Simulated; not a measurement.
The starting structures come from a database of crystals and need not be the phases stable at ambient conditions.

 Where the default PAW files enter, the runs use the earlier of the program's two default sets.

Data:

```
SnZnP2
1.0
    4.00390     0.00000     0.00000
    0.00000     4.00390     0.00000
    0.00000     0.00000     5.62318
Zn Sn P
1 1 2
Direct
  0.00000   0.00000   0.00000
  0.50000   0.50000   0.50000
  0.00000   0.50000   0.22706
  0.50000   0.00000   0.77294
```

Space group of this cell: P-4m2. The cell is taken as given.

These are r2SCAN (plane waves, PAW) values and carry that method's errors.

The current runs along the normal of the first two printed vectors; no spin-orbit coupling. Scaled by the factor s: both lengths across the current (ions clamped). Meshes 8×8×6 and 8×8 across the current in all rows.

```tsv
s	mean pressure (GPa)	slowest mid-gap decay constant κ (1/Å)
0.98	3.5	0.099
1.00	0.2	0.082
1.02	-2.6	?
```

Problem. Take the slope of the slowest mid-gap decay constant κ against ln s from the two given rows, extrapolate to s = 1.02, and say what the run there gives.

Solution. Slope = (0.099 − 0.082) / ln 0.98 = -0.841 1/Å. The line gives 0.082 + (-0.841) × ln 1.02 = 0.065 1/Å. The run gives 0.064 1/Å, 0.001 1/Å under the line, 8 % of the predicted step.
